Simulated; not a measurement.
## A computed series for TiN: response to strain

The parent structure is TiN in the rock salt structure (space group Fm-3m, No. 225; a = 4.247 Å; relaxed with 0.1 eV smearing). Axes: x, y, z lie along the cube axes.

Strains are applied to the cell and any free atomic positions relax; under biaxial strain the out-of-plane vector relaxes too.

The values are results of PBE, scalar-relativistic without spin-orbit coupling, earlier PAW set, not measurements.

Notes on the quantities. pressure: mean of the normal stresses, compression positive; energy relative to the base: free energy F.

```json
[
 {"case": "base", "pressure": "0.0 GPa", "energy relative to the base": "0 meV/atom", "shortest interatomic distance": "2.124 Å", "space group": "Fm-3m (No. 225)"},
 {"case": "biaxial strain −0.64 %, plane normal [110], relaxed out of plane", "pressure": "2.5 GPa", "energy relative to the base": "+1.4 meV/atom", "shortest interatomic distance": "2.110 Å", "space group": "Immm (No. 71)"},
 {"case": "isotropic strain −1.09 %", "pressure": "9.7 GPa", "energy relative to the base": "+9.1 meV/atom", "shortest interatomic distance": "2.101 Å", "space group": "Fm-3m (No. 225)"},
 {"case": "isotropic strain +4.15 %", "pressure": "-25.9 GPa", "energy relative to the base": "+112 meV/atom", "shortest interatomic distance": "2.212 Å", "space group": "Fm-3m (No. 225)"},
 {"case": "uniaxial strain ε_xx = −0.34 %", "pressure": "1.0 GPa", "energy relative to the base": "+0.2 meV/atom", "shortest interatomic distance": "2.116 Å", "space group": "I4/mmm (No. 139)"}
]
```

No phonon test of stability was made. All final runs are without spin polarisation. An odd electron count without spin: TiN.
